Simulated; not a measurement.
# Alloy series in InAs

Base system: InAs in the zinc blende structure (space group F-43m, No. 216; a = 6.087 Å).

The other end (x = 1) is CdAs in the zinc blende structure (space group F-43m, No. 216; a hypothetical phase, not in the database extracts checked): 27.16 Å³/atom, gap zero; this end may not be an ambient phase.

Cd replaces a fraction x of In; each row is one arrangement (x, atoms in the cell, starting space group or random), fully relaxed.

Computed with PBEsol/PAW, no spin-orbit coupling.

```csv
Cd fraction x,volume per atom (Å³/atom)
0,28.190
"0.333 (I-4m2, 6 atoms)",27.857
"0.333 (P3m1, 6 atoms)",27.848
"0.5 (P-4m2, 4 atoms)",?
"0.667 (P3m1, 6 atoms)",27.483
1,27.160
```

Problem. Fit V(x) = (1 − x) V(0) + x V(1) − b x(1 − x) with the ends held (b = 0 is Vegard's rule) to the rows shown and predict the withheld row.

Solution. Least squares on the printed values gives b = 0.01 Å³/atom, against 27.675 Å³/atom from the straight line alone (largest residual 0.017 Å³/atom); this predicts 27.672 Å³/atom, and the run gives 27.632 Å³/atom, 0.040 lower.

These are small ordered cells, not random alloys; other orderings at the same x differ. No phonon test of stability was made. All final runs are without spin polarisation. An odd electron count without spin: CdIn2As3, CdAs and CdInAs2. The zero or small gap of InAs can change with the level of theory.
